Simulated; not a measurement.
**A computed series for Na2S: response to strain**

Take Na2S in the anti-fluorite structure (space group Fm-3m, No. 225; a = 6.5679 Å) as the base.

Strains are applied to the cell and any free atomic positions relax.

All numbers come from Kohn–Sham DFT with the PBE functional, run with PAW and 420 eV plane waves, no SOC.

```csv
variant,width of the top valence band,pressure,band gap
base,0.57 eV,0.00 GPa,2.45 eV
isotropic strain −3.00 %,0.62 eV,3.13 GPa,2.76 eV
isotropic strain −2.50 %,0.62 eV,2.51 GPa,2.70 eV
isotropic strain −2.00 %,0.61 eV,1.94 GPa,2.65 eV
isotropic strain −1.00 %,0.59 eV,0.91 GPa,2.55 eV
isotropic strain −0.50 %,0.58 eV,0.44 GPa,2.50 eV
isotropic strain +1.00 %,0.56 eV,-0.79 GPa,2.35 eV
isotropic strain +1.50 %,0.55 eV,-1.14 GPa,2.31 eV
isotropic strain +2.00 %,0.54 eV,-1.47 GPa,2.26 eV
isotropic strain +2.50 %,0.53 eV,-1.78 GPa,2.22 eV
```

Whether these cells are dynamically stable was not tested.
